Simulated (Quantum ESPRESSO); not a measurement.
A self-consistent single point of CrI3 (R-3, 8 atoms in the cell) with Quantum ESPRESSO.

Method: PBE, PSlibrary PAW (PBE) pseudopotentials (plane waves; Quantum ESPRESSO).

```
CrI3
1.0
    3.35563     1.93737     6.17214
   -3.35563     1.93737     6.17214
    0.00000    -3.87475     6.17214
Cr I
2 6
Direct
  0.33333   0.33333   0.33333
  0.66667   0.66667   0.66667
  0.08800   0.75500   0.42100
  0.42100   0.08800   0.75500
  0.75500   0.42100   0.08800
  0.91200   0.24500   0.57900
  0.57900   0.91200   0.24500
  0.24500   0.57900   0.91200
```
Moments meant for the start (each program seeds them in its own way; μB, in the order of the atoms Cr Cr I I I I I I): 3.0 3.0 0.0 0.0 0.0 0.0 0.0 0.0.

Reference input (self-consistent single point, DFT, PBE, plane waves, PSlibrary PAW (PBE) pseudopotentials): ecutwfc = 55 Ry; ecutrho = 495 Ry; occupations = smearing; smearing = marzari-vanderbilt; degauss = 0.0036749 Ry; nspin = 2; potentials = {Cr: Cr.pbe-spn-kjpaw_psl.1.0.0.UPF, I: I.pbe-n-kjpaw_psl.1.0.0.UPF}; K_POINTS = automatic 3 3 3 0 0 0; conv_thr = 1e-11 Ry; mixing_beta = 0.3. This run's input differs from it in these lines:

```diff
@@ -16,2 +16,3 @@
     degauss = 0.0036749,
+    nbnd = 37,
     nspin = 2,
```

Output, abridged:

```
     Self-consistent Calculation

     iteration #  1     ecut=    55.00 Ry     beta= 0.30

     total energy              =   -2769.37562960 Ry
     estimated scf accuracy    <       1.38345345 Ry

     total magnetization       =     4.00 Bohr mag/cell
     absolute magnetization    =     6.87 Bohr mag/cell

     iteration #  2     ecut=    55.00 Ry     beta= 0.30

     total energy              =   -2769.80165956 Ry
     estimated scf accuracy    <       3.40153027 Ry

     total magnetization       =     4.00 Bohr mag/cell
     absolute magnetization    =     4.54 Bohr mag/cell

     iteration #  3     ecut=    55.00 Ry     beta= 0.30

   [... lines left out ...]
     absolute magnetization    =     5.55 Bohr mag/cell

     iteration # 44     ecut=    55.00 Ry     beta= 0.30

     Magnetic moment per site  (integrated on atomic sphere of radius R)
     atom   1 (R=0.157)  charge= 12.4707  magn=  2.2076
     atom   2 (R=0.157)  charge= 12.4707  magn=  2.2076
     atom   3 (R=0.157)  charge=  4.2148  magn= -0.0880
     atom   4 (R=0.157)  charge=  4.2148  magn= -0.0880
     atom   5 (R=0.157)  charge=  4.2148  magn= -0.0880
     atom   6 (R=0.157)  charge=  4.2148  magn= -0.0880
     atom   7 (R=0.157)  charge=  4.2148  magn= -0.0880
     atom   8 (R=0.157)  charge=  4.2148  magn= -0.0880
     End of self-consistent calculation

     the Fermi energy is     7.5156 ev

!    total energy              =   -2769.99410553 Ry
     estimated scf accuracy    <          6.5E-12 Ry
     smearing contrib. (-TS)   =      -0.00020245 Ry
     internal energy E=F+TS    =   -2769.99390308 Ry

     total magnetization       =     4.00 Bohr mag/cell
     absolute magnetization    =     5.55 Bohr mag/cell

     convergence has been achieved in  44 iterations

     Forces acting on atoms (cartesian axes, Ry/au):

     atom    1 type  1   force =    -0.00000000    0.00000000   -0.00200090
     atom    2 type  1   force =     0.00000000    0.00000000    0.00200090
     atom    3 type  2   force =     0.00788180   -0.01522310   -0.03323429
     atom    4 type  2   force =     0.00924269    0.01443739   -0.03323429
   [... lines left out ...]

     Total force =     0.091642     Total SCF correction =     0.000002

          total   stress  (Ry/bohr**3)                   (kbar)     P=        2.30
   0.00003115   0.00000000   0.00000000            4.58        0.00        0.00
  -0.00000000   0.00003115   0.00000000           -0.00        4.58        0.00
   0.00000000   0.00000000  -0.00001545            0.00        0.00       -2.27

   JOB DONE.
```

The run converged in 44 iterations. Against the reference run the free energy rises by 187 meV/atom, the pressure goes from 1.79 to 0.23 GPa, the largest force goes from 0.879 to 0.961 eV/Å and the size of the net moment goes from 0.75 to 0.50 μB/atom. These changes are an artefact of too few bands: 37 bands per spin cannot hold all majority-spin electrons of the reference's ferromagnetic state (6 μB per cell), so the moment is capped at 4 μB per cell. The run meets its convergence threshold, but its energy, forces and pressure are not those of the ground state. The full log also holds: “c_bands:  1 eigenvalues not converged”. The full log also holds: “c_bands:  2 eigenvalues not converged”.

The starting cell was generated: these elements placed on a structure prototype, without a prior relaxation; it need not be a known phase or ordering of this composition. Its lattice was rescaled by a random factor within 2.5 % of one. Spin-orbit coupling is off. The magnetic order is the one reached from the typed start; others were not searched systematically.

Cost on one core of a shared machine: roughly 20 min.
